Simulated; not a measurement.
## Element substitutions in Be

The reference is Be in the hcp (Mg type) structure (space group P6_3/mmc, No. 194; a = 2.257 Å, c = 3.553 Å).

Each row replaces one element on all its sites; cell and atoms are relaxed.

Levels (PAW): PBEsol (420 eV, spin-orbit coupling left out); r2SCAN (500 eV, without spin-orbit coupling).

Pressures by level, all at the geometries relaxed with PBEsol:

```csv
case,PBEsol,r2SCAN
base,0.0 GPa,1.1 GPa
Be → Sr,0.0 GPa,1.2 GPa
Be → Li,0.0 GPa,0.5 GPa
```

Single points use the geometry relaxed with PBEsol. Their cutoffs differ, which shifts pressures a little. Stability against distortions was not tested. This is not the structure that Sr has at room temperature and ambient pressure. This is not the structure that Li has at room temperature and ambient pressure.
